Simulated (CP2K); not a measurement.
Troubleshooting CP2K: a failed run on MoCl5 (P-1, 12 atoms in the cell). The aim is a self-consistent single point with DFT PBEsol, GPW, DZVP-MOLOPT-SR-GTH basis, GTH-PBE potentials (GTH_POTENTIALS).

Cell that was meant: a = 6.0740 Å, b = 6.5941 Å, c = 9.0480 Å, α = 108.42°, β = 90.81°, γ = 116.12°.

Part of the input:

```
    &END COORD
    &KIND Mo
      BASIS_SET DZVP-MOLOPT-SR-GTH-q14
      POTENTIAL GTH_PBE-q14
    &END KIND
    &KIND Cl
      BASIS_SET DZVP-MOLOPT-SR-GTH-q7
```

Log, with long lists cut:

```
 GLOBAL| Method name                                                        CP2K
 GLOBAL| Project name                                                       bulk
 GLOBAL| Run type                                                   ENERGY_FORCE

 CELL| Volume [angstrom^3]:                                           303.659084
 CELL| Vector a [angstrom]:       6.074     0.000     0.000   |a| =     6.074000
 CELL| Vector b [angstrom]:      -2.903     5.920     0.000   |b| =     6.594109
 CELL| Vector c [angstrom]:      -0.128    -3.248     8.444   |c| =     9.048000
 CELL| Angle (b,c), alpha [degree]:                                   108.423746
 CELL| Angle (a,c), beta  [degree]:                                    90.810001
 CELL| Angle (a,b), gamma [degree]:                                   116.123631
 CELL| Numerically orthorhombic:                                              NO
 CELL| Periodicity                                                           XYZ

 *******************************************************************************
 *   ___                                                                       *
 *  /   \                                                                      *
 * [ABORT]                                                                     *
 *  \___/      An invalid potential type <GTH_PBE-q14> was specified for the   *
 *    |                               atomic kind <Mo                          *
 *  O/|                                                                        *
 * /| |                                                                        *
 * / \                                                    qs_kind_types.F:2685 *
 *******************************************************************************

 ===== Routine Calling Stack =====

            3 read_qs_kind
            2 create_qs_kind_set
            1 CP2K
Abort(1) on node 0 (rank 0 in comm 0): application called MPI_Abort(MPI_COMM_WORLD, 1) - process 0
```

Read the log: what does the program object to, and what is the fix?

The program objects to the potential named for Mo, GTH_PBE-q14: with an underscore in place of the first hyphen, it can't read a valid potential type from the name. The basis name is sound. To fix it, write GTH-PBE-q14. The program stopped before any SCF iteration.

An input that runs soundly differs in these lines (not the only fix; some lines may just follow from the change or write a value another way):
```diff
-      POTENTIAL GTH_PBE-q14
+      POTENTIAL GTH-PBE-q14
```

With that input, the run converged in 23 iterations: free energy E − TS -7780.0154 eV; Fermi level (on the code's own zero) 2.88 eV; pressure -0.05 GPa; largest force (vector length) 0.352 eV/Å (DFT PBEsol, GPW, DZVP-MOLOPT-SR-GTH basis, GTH-PBE potentials (GTH_POTENTIALS)).

On the sound input: the starting cell comes from a database of published, mostly measured structures (it also holds non-ambient and calculated ones), without a prior relaxation at this level. Spin polarisation is off, though Mo(V) is d¹ and MoCl5 is paramagnetic with local moments: the energy and forces are those of a non-magnetic state, not of the ground state. Values carry the incompleteness of an atom-centred basis. The potentials were made for another functional than the one used. Without a gap this mesh is coarse (it stands for a supercell whose shortest vector is 18 Å).
